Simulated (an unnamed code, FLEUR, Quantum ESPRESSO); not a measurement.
# LuAgO2 (R-3m, 4 atoms in the cell) computed with different codes at matched settings

Self-consistent single point, at a second geometry (lattice scaled by 0.98). First geometry:

```yaml
crystal:
  lattice:
    - [1.68680, 0.97387, 6.19663]
    - [-1.68680, 0.97387, 6.19663]
    - [0.00000, -1.94775, 6.19663]
  atoms:
    - { symbol: Lu, position: [0.50000, 0.50000, 0.50000] }
    - { symbol: Ag, position: [0.00000, 0.00000, 0.00000] }
    - { symbol: O, position: [0.88890, 0.88890, 0.88890] }
    - { symbol: O, position: [0.11110, 0.11110, 0.11110] }
```

Shared settings, as the unnamed code writes them: kpoints.mp_grid.grid = 9 9 9; scf.occupations.method = fermi_dirac; scf.occupations.width = 0.0037 Ry. Potentials and cutoffs stand in the table.

```csv
code,model,ΔF from the first geometry (meV/atom),pressure (GPa),largest force (eV/Å),gap on the mesh (eV),cutoff
FLEUR,"LDA (Vosko-Wilk-Nusair), all-electron FLAPW (FLEUR), scalar-relativistic valence",0.1,–,0.598,2.280,Kmax 4.6 1/bohr
Quantum ESPRESSO,"LDA (PZ), PSlibrary PAW (LDA) pseudopotentials",-25.6,-1.28,0.147,2.430,55 Ry
unnamed code,"LDA (PW92), default PAW files made with PBE",0.5,3.97,0.628,2.275,default
```

A dash marks a value that a program does not give, or that is left out as unsure.

Gaps are read on the mesh.

On the unnamed code's run: spin-orbit coupling is off.

The spread over the programs that give each value: ΔF from the first geometry within 26.1 meV/atom; pressure within 5.25 GPa; largest force within 0.481 eV/Å; gap on the mesh within 0.155 eV.

FLEUR treats all electrons, but the usual bases taken here (sphere radii, linearisation, local orbitals, empty states) were not tested for convergence, so the values are no reference for the others. The unnamed code's pressure is given at a fixed set of plane waves, as the other plane-wave codes print theirs; with its correction for the finite basis it is 4.65 GPa (the shift of 0.67 GPa shows how far the cutoff is from converged). The same LDA comes in different parametrisations, which differ slightly. The treatment of Lu is not matched: the potential used in Quantum ESPRESSO keeps the filled 4f shell frozen in the core, while the unnamed code and FLEUR treat it as valence, so the spread is not one between codes alone.

The starting cell comes from a database of computed structures (which also holds hypothetical and non-ambient phases and stackings), without a prior relaxation at this level. For this run, on top of that: lattice scaled by 0.98.

Keys are those of the unnamed code.
